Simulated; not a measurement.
Results of PBEsol (PAW) for AlB2-type AlB₂.

Numerical settings: plane-wave cutoff 520 eV, 24×24×18 k mesh (along the axes of the cell as run), Fermi–Dirac smearing 0.05 eV, scalar-relativistic PAW data made under PBE.

Response to compression and expansion:

Shape and atoms are relaxed at each volume.

```json
[
 {"V (Å³/atom)": "8.131", "P (GPa)": "8.14", "c (Å)": "3.205", "a (Å)": "2.964"},
 {"V (Å³/atom)": "8.300", "P (GPa)": "3.88", "c (Å)": "3.236", "a (Å)": "2.981"},
 {"V (Å³/atom)": "8.469", "P (GPa)": "0.00", "c (Å)": "3.266", "a (Å)": "2.997"},
 {"V (Å³/atom)": "8.639", "P (GPa)": "-3.52", "c (Å)": "3.296", "a (Å)": "3.013"},
 {"V (Å³/atom)": "8.808", "P (GPa)": "-6.70", "c (Å)": "3.326", "a (Å)": "3.029"}
]
```

The program is a quantum-chemistry and plane-wave code.
